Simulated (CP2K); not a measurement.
## CP2K run on SrSnO₃ (P1, 5 atoms in the cell): self-consistent single point

Method: PBEsol, GPW, DZVP-MOLOPT-SR-GTH basis, GTH-PBE potentials (GTH_POTENTIALS) in CP2K.

The input file:

```
&GLOBAL
  PROJECT bulk
  RUN_TYPE ENERGY_FORCE
  PRINT_LEVEL LOW
&END GLOBAL
&FORCE_EVAL
  METHOD Quickstep
  STRESS_TENSOR ANALYTICAL
  &DFT
    BASIS_SET_FILE_NAME BASIS_MOLOPT
    POTENTIAL_FILE_NAME GTH_POTENTIALS
    &QS
      METHOD GPW
      EPS_DEFAULT 1E-10
    &END QS
    &MGRID
      CUTOFF 500
      REL_CUTOFF 50
      NGRIDS 5
    &END MGRID
    &SCF
      SCF_GUESS ATOMIC
      EPS_SCF 1E-7
      MAX_SCF 100
      ADDED_MOS 6
      &DIAGONALIZATION
        ALGORITHM STANDARD
      &END DIAGONALIZATION
      &MIXING
        METHOD BROYDEN_MIXING
        ALPHA 0.3
        NBUFFER 8
      &END MIXING
      &SMEAR ON
        METHOD METHFESSEL_PAXTON
        SIGMA [eV] 0.2
      &END SMEAR
    &END SCF
    &KPOINTS
      SCHEME MONKHORST-PACK 6 6 6
      GAMMA_CENTERED T
    &END KPOINTS
    &XC
      &XC_FUNCTIONAL
        &PBE
          PARAMETRIZATION PBESOL
        &END PBE
      &END XC_FUNCTIONAL
    &END XC
    &PRINT
      &MO
        EIGENVALUES T
        OCCUPATION_NUMBERS T
        NDIGITS 8
        FILENAME mo
        &EACH
          QS_SCF 0
        &END EACH
        ADD_LAST NUMERIC
      &END MO
      &MULLIKEN OFF
      &END MULLIKEN
    &END PRINT
  &END DFT
  &SUBSYS
    &CELL
      A 4.02540000 0.00000000 0.00000000
      B 0.00000000 4.02540000 0.00000000
      C 0.00000000 0.00000000 4.02540000
      PERIODIC XYZ
    &END CELL
    &COORD
      O        2.03395814     0.03949722     0.03950528
      O       -0.02014310     1.98651880    -0.03433264
      O       -0.02021958     0.00888808     2.01017205
      Sn       0.03087482    -0.07822157    -0.02611680
      Sr       2.00092973     2.06871344     2.03617211
    &END COORD
    &KIND O
      BASIS_SET DZVP-MOLOPT-SR-GTH-q6
      POTENTIAL GTH-PBE-q6
    &END KIND
    &KIND Sn
      BASIS_SET DZVP-MOLOPT-SR-GTH-q4
      POTENTIAL GTH-PBE-q4
    &END KIND
    &KIND Sr
      BASIS_SET DZVP-MOLOPT-SR-GTH-q10
      POTENTIAL GTH-PBE-q10
    &END KIND
  &END SUBSYS
  &PRINT
    &FORCES ON
    &END FORCES
    &STRESS_TENSOR ON
    &END STRESS_TENSOR
  &END PRINT
&END FORCE_EVAL
```

Output (repeated stretches shortened):

```
 GLOBAL| Method name                                                        CP2K
 GLOBAL| Project name                                                       bulk
 GLOBAL| Run type                                                   ENERGY_FORCE

 TOTAL NUMBERS AND MAXIMUM NUMBERS

  Total number of            - Atomic kinds:                                   3
                             - Atoms:                                          5
                             - Shell sets:                                     5
                             - Shells:                                        26
                             - Primitive Cartesian functions:                 26
                             - Cartesian basis functions:                     71
                             - Spherical basis functions:                     66

  Maximum angular momentum of- Orbital basis functions:                        2
                             - Local part of the GTH pseudopotential:          2
                             - Non-local part of the GTH pseudopotential:      4

 SCF PARAMETERS         Density guess:                                    ATOMIC
                        max_scf:                                             100
                        max_diis:                                              4
                        eps_scf:                                        1.00E-07
                        eps_diis:                                       1.00E-01
                        eps_eigval:                                     1.00E-05
                        level_shift [a.u.]:                             0.000000
                        added MOs                                         6    0
                        Mixing method:                            BROYDEN_MIXING
                                                charge density mixing in g-space
                        Smear method:                          METHFESSEL_PAXTON
                        Smearing width (sigma) [a.u.]:                  7.35E-03
                        Accuracy threshold:                             1.00E-10
                        No outer SCF

 Extrapolation method: initial_guess

 Number of electrons:                                                         32
 Number of occupied orbitals:                                                 16
 Number of molecular orbitals:                                                22

 Number of orbital functions:                                                 66
 Number of independent orbital functions:                                     66

 SCF WAVEFUNCTION OPTIMIZATION

  Step     Update method      Time    Convergence         Total energy    Change
     1 NoMix/Diag. 0.30E+00      -     1.94513543       -82.6580902885 -8.27E+01
     2 Broy./Diag. 0.30E+00      -     0.22133786       -78.3776638973  4.28E+00
     3 Broy./Diag. 0.30E+00      -     0.08118853       -82.0088162091 -3.63E+00
     4 Broy./Diag. 0.30E+00      -     0.03650574       -82.3340291775 -3.25E-01
     5 Broy./Diag. 0.30E+00      -     0.00887584       -82.1538259048  1.80E-01
     6 Broy./Diag. 0.30E+00      -     0.00211247       -82.2438245257 -9.00E-02
     7 Broy./Diag. 0.30E+00      -     0.00022357       -82.2477631933 -3.94E-03
     8 Broy./Diag. 0.30E+00      -     0.00024367       -82.2469413424  8.22E-04
     9 Broy./Diag. 0.30E+00      -     0.00002506       -82.2470358736 -9.45E-05
    10 Broy./Diag. 0.30E+00      -     0.00001405       -82.2469304987  1.05E-04
    11 Broy./Diag. 0.30E+00      -     0.00000265       -82.2469573601 -2.69E-05
    12 Broy./Diag. 0.30E+00      -     0.00000084       -82.2469626455 -5.29E-06
    13 Broy./Diag. 0.30E+00      -     0.00000005       -82.2469642647 -1.62E-06

  *** SCF run converged in    13 steps ***

  Electronic density on regular grids:        -31.9999999999        0.0000000001
  Core density on regular grids:               31.9999999968       -0.0000000032
  Total charge density on r-space grids:       -0.0000000031
  Total charge density g-space grids:          -0.0000000031

  Overlap energy of the core charge distribution:               0.00000024034984
  Self energy of the core charge distribution:               -190.80872765277834
  Core Hamiltonian energy:                                     50.23899216311956
  Hartree energy:                                              74.32454274128558
  Exchange-correlation energy:                                -16.00177175840408
  Smearing free energy correction:                              0.00000000172216
  Fermi energy:                                                 0.26700943247263

  Total energy:                                               -82.24696426470530

 ENERGY| Total FORCE_EVAL ( QS ) energy [hartree]            -82.246964576353989

 FORCES| Atomic forces [hartree/bohr]
 FORCES|   Atom     x               y               z               |f|
 FORCES|      1 -3.30555478E-03 -2.43157089E-03 -5.01841453E-04   4.13413525E-03
 FORCES|      2  2.88456997E-03 -1.22702128E-02  3.10668515E-04   1.26085440E-02
 FORCES|      3  3.28787048E-03 -3.21747384E-03 -8.00406071E-03   9.23185887E-03
 FORCES|      4 -5.14213298E-03  2.74556857E-02  1.20476995E-02   3.04204417E-02
 FORCES|      5  3.77350233E-03 -9.38871402E-03 -3.15782148E-03   1.05999579E-02
 FORCES| Sum     1.49825502E-03  1.47714112E-04  6.94644371E-04
 FORCES| Total atomic force                                       1.65804655E-03

 STRESS| Analytical stress tensor [bar]
 STRESS|                        x                   y                   z
 STRESS|      x        9.30341717662E+04   5.88290390991E+02   5.48336540705E+02
 STRESS|      y        5.88290390991E+02   1.01520161239E+05   5.79493307628E+02
 STRESS|      z        5.48336540705E+02   5.79493307628E+02   9.70540845093E+04
 STRESS| 1/3 Trace                                             9.72028058383E+04
```

The run converged in 13 iterations.

The starting cell comes from a database of published, mostly measured structures (it also holds non-ambient and calculated ones), without a prior relaxation at this level. Its atoms were displaced at random from the sites of space group no. 221. Values carry the incompleteness of an atom-centred basis. The potentials were made for another functional than the one used. With a pressure of about 10 GPa the cell is away from its equilibrium volume at this level. Forces in this geometry exceed 1 eV/Å.
